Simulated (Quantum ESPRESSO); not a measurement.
Short convergence ladders for KNbO3 (P4mm, 5 atoms in the cell)

```yaml
crystal:
  lattice:
    - [4.03303, 0.00000, 0.00000]
    - [0.00000, 4.03303, 0.00000]
    - [0.00000, 0.00000, 4.13084]
  atoms:
    - { symbol: K, position: [0.50000, 0.50000, 0.49995] }
    - { symbol: Nb, position: [0.00000, 0.00000, 0.01492] }
    - { symbol: O, position: [0.50000, 0.00000, 0.97414] }
    - { symbol: O, position: [0.00000, 0.50000, 0.97414] }
    - { symbol: O, position: [0.00000, 0.00000, 0.47165] }
```

Base method: PBE, GBRV 1.5 ultrasoft (PBE) pseudopotentials (plane waves; Quantum ESPRESSO).

Base settings: ecutwfc = 40 Ry; ecutrho = 320 Ry; occupations = smearing; smearing = fermi-dirac; degauss = 0.000734986 Ry; potentials = {K: k_pbe_v1.4.uspp.F.UPF, Nb: nb_pbe_v1.uspp.F.UPF, O: o_pbe_v1.2.uspp.F.UPF}; K_POINTS = automatic 3 3 3 0 0 0; conv_thr = 1e-10 Ry.

Core times come from one kind of shared machine, to one figure; runs under 30 s give none.

**Zone-centre phonons against the cutoff**

In this ladder: occupations = fixed; smearing = default; degauss = default; nbnd = 26; ph.x.tr2_ph = 1e-14; ph.x.fildyn = dyn.G; ph.x.epsil = true; dynmat.x.fildyn = dyn.G; dynmat.x.asr = crystal. Moved along: ecutrho.

The mesh stays at the base's, so the ladder's end is converged at best in this setting alone.

Frequencies are those of the unrelaxed cell, without the LO-TO term of polar crystals. Tetragonal KNbO3 is a high-temperature phase with a soft polar mode that depends strongly on mesh and cell, so the lowest optical frequency on this coarse mesh says nothing about the phase's stability.

Only quantities that move along the ladder and can be compared are tabulated; the gap is left out on so coarse a mesh.

| ecutwfc | highest zone-centre frequency (cm⁻¹) | lowest optical frequency (cm⁻¹) | largest Born charge (mean of the diagonal) (e) | mean ε∞ | core time / last (rough) |
|---|---|---|---|---|---|
| 20 Ry | 534.4 | 177.6 | 9.063 | 6.657 | 0.2 |
| 28 Ry | 542.2 | 169.5 | 9.081 | 6.549 | 0.5 |
| 34 Ry | 538.0 | 171.5 | 9.168 | 6.573 | 0.5 |
| 40 Ry | 538.4 | 170.7 | 9.190 | 6.576 | 1 |

Coarsest ecutwfc that holds the highest zone-centre frequency within 1 cm⁻¹ of the last step, with all finer ones: 34 Ry; the step before is off by 3.9 cm⁻¹.

Coarsest ecutwfc that holds the mean ε∞ within 0.01 of the last step, with all finer ones: 34 Ry; the step before is off by 0.027.

Coarsest ecutwfc that holds the largest Born charge (mean of the diagonal) within 0.05 e of the last step, with all finer ones: 34 Ry; the step before is off by 0.11 e.

**The force threshold of a relaxation**

On KNbO₃ (P4mm, 5 atoms in the cell): one atom moved by 0.15 angstrom.

In this ladder: calculation = relax; tprnfor = default; tstress = default.

The mesh stays at the base's, so the ladder's end is converged at best in this setting alone.

Only quantities that move along the ladder and can be compared are tabulated; the gap is left out on so coarse a mesh.

| forc_conv_thr | largest force left (eV/Å) | relaxation steps |
|---|---|---|
| 0.0078 Ry/bohr | 0.0792 | 8 |
| 0.0019 Ry/bohr | 0.0411 | 9 |
| 0.00078 Ry/bohr | 0.0093 | 10 |
| 3.9e-05 Ry/bohr | 0.0008 | 11 |

Coarsest forc_conv_thr that holds the largest force left within 0.02 eV/Å of the last step, with all finer ones: 0.00078 Ry/bohr; the step before is off by 0.040 eV/Å.

On the base run: the starting cell comes from a database of computed structures (which also holds hypothetical and non-ambient phases and stackings), without a prior relaxation at this level. Its lattice was rescaled by up to half a per cent. In the base run, with a pressure of about -3 GPa the cell is away from its equilibrium volume at this level.
